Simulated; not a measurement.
**Effective masses and thermopower of SiO2 (P4_2/mnm)**

Here is the system:

```xyz
6
Lattice="4.1945 0.0000 0.0000 0.0000 4.1945 0.0000 0.0000 0.0000 2.6784" Properties=species:S:1:pos:R:3 pbc="T T T"
Si     0.0000     0.0000     0.0000
Si     2.0973     2.0973     1.3392
O      1.2838     1.2838     0.0000
O      0.8135     3.3810     1.3392
O      2.9107     2.9107     0.0000
O      3.3810     0.8135     1.3392
```

Method: r2SCAN, rigid bands (plane waves, PAW, scalar-relativistic). Condition of this run: functional r2SCAN on the same cell. Geometry: cell and atoms relaxed with PBEsol.

The band gap comes out as 6.35 eV, the electron conductivity mass (300 K, dilute) is 0.49 (x), 0.49 (y), 0.38 (z) mₑ and the hole conductivity mass (300 K, dilute) is 1.14 (x), 1.14 (y), 1.83 (z) mₑ. The effective density of states N_c (300 K) is 7.1e18 cm⁻³ and the effective density of states N_v (300 K) is 3.7e19 cm⁻³. The density-of-states mass, electrons comes out as 0.43 mₑ and the density-of-states mass, holes is 1.30 mₑ. The Seebeck coefficient, n-type 1e19 cm⁻³, 300 K is -199 μV/K. The best n-type power factor at 300 K for τ = 10 fs (best axis; densities from 1e16 to 1e21 cm⁻³ tried, whether or not they can be reached) is 3.3 μW/(cm·K²) at 3e19 cm⁻³, the Seebeck coefficient, p-type 1e19 cm⁻³, 300 K is 331 μV/K and the best p-type power factor at 300 K for τ = 10 fs (best axis; densities from 1e16 to 1e21 cm⁻³ tried, whether or not they can be reached) is 5.4 μW/(cm·K²) at 1e20 cm⁻³.

Rigid bands; masses and Seebeck coefficients take one relaxation time τ for all states and one kind of carrier; polarons and phonon drag are left out. Spin-orbit coupling is left out; where it splits the top of the valence band, N_v and the p-type Seebeck coefficient come out somewhat high without it. Geometry: cell and atoms relaxed with PBEsol.

SiO2 (P4_2/mnm) is not the form stable at room temperature and pressure; it is a metastable, high-pressure, high- or low-temperature or hypothetical form.
